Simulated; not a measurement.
**Sn, element substitutions**

Consider Sn (space group I4_1/amd, No. 141; a = 5.947 Å, c = 3.212 Å).

Each row replaces one element on all its sites; cell and atoms are relaxed.

Level of theory: PBE (PAW; 420 eV plane waves; no spin-orbit coupling).

Candidates:
(a) Sn → Pb
(b) Sn → Ge
(c) Sn → Ga
(d) Sn → Si

Base values:

The lattice parameter a comes out as 594.7 pm.

**Question.** Order them by lattice parameter a, lowest first.

**Answer.** (d) Sn → Si (481.0 pm), (b) Sn → Ge (518.9 pm), (c) Sn → Ga (530.0 pm), (a) Sn → Pb (628.8 pm)

Whether these cells are dynamically stable was not tested. As relaxed here, Pb and Ga are hypothetical phases, not in the database extracts checked. For Ge and Si in this form, whether it has been made was not checked. This is not the structure that Ge has at room temperature and ambient pressure. This is not the structure that Si has at room temperature and ambient pressure.
